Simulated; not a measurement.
Consider a 120-atom cell of (Ga,Al)2O3 started in the beta-gallia structure, site fractions Ga 0.500, Al 0.500, short-range order +0.04 among the nearest mixed sites of the first mixed sublattice (0 is random, a negative value favours unlike neighbours), space group P1 at the end. Its start:

```yaml
crystal:
  lattice:
    - [-0.00012, -9.02603, -0.00001]
    - [11.83067, 0.00015, -2.91845]
    - [-0.00180, 0.00001, 11.54899]
  atoms:
    - { symbol: Ga, position: [0.99834, 0.08719, 0.39653] }
    - { symbol: Ga, position: [0.00180, 0.08969, 0.89748] }
    - { symbol: Ga, position: [0.33296, 0.08533, 0.39541] }
    - { symbol: Al, position: [0.33190, 0.08900, 0.89522] }
    - { symbol: Al, position: [0.16368, 0.59096, 0.39789] }
    - { symbol: Ga, position: [0.16701, 0.59674, 0.90271] }
    - { symbol: Ga, position: [0.66870, 0.08678, 0.39658] }
    - { symbol: Ga, position: [0.66709, 0.09262, 0.89859] }
    - { symbol: Ga, position: [0.50148, 0.59204, 0.39835] }
    - { symbol: Al, position: [0.49926, 0.59376, 0.89894] }
    - { symbol: Al, position: [0.83551, 0.59103, 0.39826] }
    - { symbol: Al, position: [0.83351, 0.59409, 0.89935] }
    - { symbol: Ga, position: [0.99961, 0.90797, 0.10204] }
    - { symbol: Ga, position: [0.00023, 0.90712, 0.60002] }
    - { symbol: Al, position: [0.33280, 0.90549, 0.10142] }
    - { symbol: Al, position: [0.33275, 0.90405, 0.59874] }
    - { symbol: Ga, position: [0.16629, 0.41262, 0.10478] }
    - { symbol: Al, position: [0.16554, 0.41514, 0.60357] }
    - { symbol: Al, position: [0.66677, 0.91096, 0.10506] }
    - { symbol: Ga, position: [0.66683, 0.90534, 0.59886] }
    - { symbol: Ga, position: [0.49899, 0.41017, 0.10420] }
    - { symbol: Al, position: [0.50106, 0.41567, 0.60377] }
    - { symbol: Ga, position: [0.83473, 0.40926, 0.10392] }
    - { symbol: Al, position: [0.83357, 0.41396, 0.60135] }
    - { symbol: Al, position: [0.00036, 0.66056, 0.16194] }
    - { symbol: Al, position: [0.00071, 0.65593, 0.65647] }
    - { symbol: Al, position: [0.33240, 0.66122, 0.16113] }
    - { symbol: Al, position: [0.33170, 0.65644, 0.65775] }
    - { symbol: Ga, position: [0.16535, 0.15843, 0.15627] }
    - { symbol: Ga, position: [0.16537, 0.15668, 0.65539] }
    - { symbol: Ga, position: [0.66640, 0.66120, 0.15140] }
    - { symbol: Al, position: [0.66801, 0.65566, 0.65812] }
    - { symbol: Ga, position: [0.50014, 0.15628, 0.15584] }
    - { symbol: Ga, position: [0.50173, 0.15597, 0.65575] }
    - { symbol: Al, position: [0.83319, 0.15887, 0.16379] }
    - { symbol: Al, position: [0.83298, 0.15887, 0.65883] }
    - { symbol: Al, position: [0.99755, 0.34573, 0.34446] }
    - { symbol: Ga, position: [0.99974, 0.34574, 0.83963] }
    - { symbol: Ga, position: [0.33334, 0.34483, 0.35008] }
    - { symbol: Ga, position: [0.33353, 0.34415, 0.84147] }
    - { symbol: Al, position: [0.16710, 0.83782, 0.34150] }
    - { symbol: Al, position: [0.16823, 0.83987, 0.83660] }
    - { symbol: Al, position: [0.66964, 0.34462, 0.34393] }
    - { symbol: Ga, position: [0.66702, 0.34792, 0.83984] }
    - { symbol: Al, position: [0.49836, 0.83891, 0.34051] }
    - { symbol: Ga, position: [0.49810, 0.84022, 0.84499] }
    - { symbol: Al, position: [0.83395, 0.83676, 0.34030] }
    - { symbol: Ga, position: [0.83403, 0.83785, 0.84336] }
    - { symbol: O, position: [0.99211, 0.16127, 0.05775] }
    - { symbol: O, position: [0.99313, 0.16098, 0.55498] }
    - { symbol: O, position: [0.33281, 0.16166, 0.04872] }
    - { symbol: O, position: [0.33401, 0.16532, 0.55216] }
    - { symbol: O, position: [0.16647, 0.66536, 0.06329] }
    - { symbol: O, position: [0.16612, 0.65571, 0.55341] }
    - { symbol: O, position: [0.67354, 0.16278, 0.05897] }
    - { symbol: O, position: [0.67299, 0.16056, 0.55478] }
    - { symbol: O, position: [0.49098, 0.66486, 0.05240] }
    - { symbol: O, position: [0.50036, 0.65951, 0.55987] }
    - { symbol: O, position: [0.84177, 0.66449, 0.05329] }
    - { symbol: O, position: [0.83385, 0.65662, 0.55452] }
    - { symbol: O, position: [0.00040, 0.83374, 0.44104] }
    - { symbol: O, position: [0.00879, 0.83424, 0.94206] }
    - { symbol: O, position: [0.33330, 0.83759, 0.44370] }
    - { symbol: O, position: [0.32538, 0.83744, 0.94605] }
    - { symbol: O, position: [0.15831, 0.34342, 0.45020] }
    - { symbol: O, position: [0.16560, 0.33727, 0.94569] }
    - { symbol: O, position: [0.66600, 0.83269, 0.43885] }
    - { symbol: O, position: [0.66651, 0.83561, 0.95223] }
    - { symbol: O, position: [0.50849, 0.34512, 0.45021] }
    - { symbol: O, position: [0.50135, 0.33584, 0.94500] }
    - { symbol: O, position: [0.83360, 0.34720, 0.44695] }
    - { symbol: O, position: [0.83311, 0.33717, 0.94397] }
    - { symbol: O, position: [0.99308, 0.17687, 0.28503] }
    - { symbol: O, position: [0.99459, 0.17216, 0.77850] }
    - { symbol: O, position: [0.33385, 0.17389, 0.28251] }
    - { symbol: O, position: [0.33294, 0.17129, 0.78406] }
    - { symbol: O, position: [0.16745, 0.67439, 0.28595] }
    - { symbol: O, position: [0.16827, 0.67377, 0.77824] }
    - { symbol: O, position: [0.67352, 0.17684, 0.28550] }
    - { symbol: O, position: [0.67209, 0.17274, 0.77815] }
    - { symbol: O, position: [0.49342, 0.67781, 0.28143] }
    - { symbol: O, position: [0.49779, 0.66942, 0.78159] }
    - { symbol: O, position: [0.83984, 0.67443, 0.28622] }
    - { symbol: O, position: [0.83413, 0.66806, 0.77997] }
    - { symbol: O, position: [0.00021, 0.82330, 0.21990] }
    - { symbol: O, position: [0.00592, 0.82034, 0.71523] }
    - { symbol: O, position: [0.33201, 0.82598, 0.21675] }
    - { symbol: O, position: [0.32734, 0.82230, 0.71161] }
    - { symbol: O, position: [0.15882, 0.32910, 0.22244] }
    - { symbol: O, position: [0.16618, 0.33132, 0.71384] }
    - { symbol: O, position: [0.66783, 0.82878, 0.21729] }
    - { symbol: O, position: [0.66715, 0.81915, 0.71547] }
    - { symbol: O, position: [0.50699, 0.32874, 0.22313] }
    - { symbol: O, position: [0.50100, 0.33192, 0.71396] }
    - { symbol: O, position: [0.83397, 0.32639, 0.22230] }
    - { symbol: O, position: [0.83277, 0.32760, 0.70970] }
    - { symbol: O, position: [0.99913, 0.50318, 0.13086] }
    - { symbol: O, position: [0.99948, 0.49667, 0.62929] }
    - { symbol: O, position: [0.33374, 0.50297, 0.13114] }
    - { symbol: O, position: [0.33304, 0.49557, 0.62687] }
    - { symbol: O, position: [0.17256, 0.99324, 0.12837] }
    - { symbol: O, position: [0.17328, 0.99177, 0.62535] }
    - { symbol: O, position: [0.66708, 0.49966, 0.12928] }
    - { symbol: O, position: [0.66767, 0.49681, 0.62996] }
    - { symbol: O, position: [0.49815, 0.98885, 0.12514] }
    - { symbol: O, position: [0.49389, 0.99006, 0.62546] }
    - { symbol: O, position: [0.82869, 0.99698, 0.12891] }
    - { symbol: O, position: [0.83277, 0.99819, 0.62765] }
    - { symbol: O, position: [0.99967, 0.50668, 0.37215] }
    - { symbol: O, position: [0.99545, 0.50990, 0.87425] }
    - { symbol: O, position: [0.32782, 0.50786, 0.37208] }
    - { symbol: O, position: [0.33766, 0.50885, 0.87455] }
    - { symbol: O, position: [0.16538, 0.99582, 0.36958] }
    - { symbol: O, position: [0.17214, 0.00091, 0.86987] }
    - { symbol: O, position: [0.67310, 0.50518, 0.37077] }
    - { symbol: O, position: [0.66664, 0.51437, 0.87766] }
    - { symbol: O, position: [0.50092, 0.99612, 0.36856] }
    - { symbol: O, position: [0.49529, 0.00550, 0.87226] }
    - { symbol: O, position: [0.83373, 0.99381, 0.36837] }
    - { symbol: O, position: [0.83319, 0.00050, 0.87035] }
```

The mixing enthalpy is taken against the end members in the beta-gallia type (which need not be the stable form of Al2O3), relaxed in the same cell and mesh.

Calculation: PBE (plane waves to 420 eV, PAW). No spin–orbit coupling; PBE gaps are too small against experiment. Its k-point mesh 3×2×2, Fermi–Dirac width 0.01 eV.

```csv
end member,weight,volume per atom (Å³)
Ga2O3,0.500,10.96
Al2O3,0.500,9.65
```

**Question.** Predict the alloy's volume, bond lengths, mixing enthalpy and gap.

**Answer.** 
| Property | Value |
|---|---|
| volume per atom | 10.29 Å³ |
| Al–O bonds (within 1.22 times the sum of covalent radii) | 1.895 Å on average, from 1.767 to 2.078 (122) |
| Ga–O bonds (within 1.22 times the sum of covalent radii) | 1.949 Å on average, from 1.839 to 2.170 (118) |
| mixing enthalpy per site of the mixed sublattice | 15 meV |
| departure of the mean lattice parameter from Vegard's line | under 0.15 %, inside the noise of the relaxations |
| PBE gap over the mesh and listed points off it | 2.96 eV |
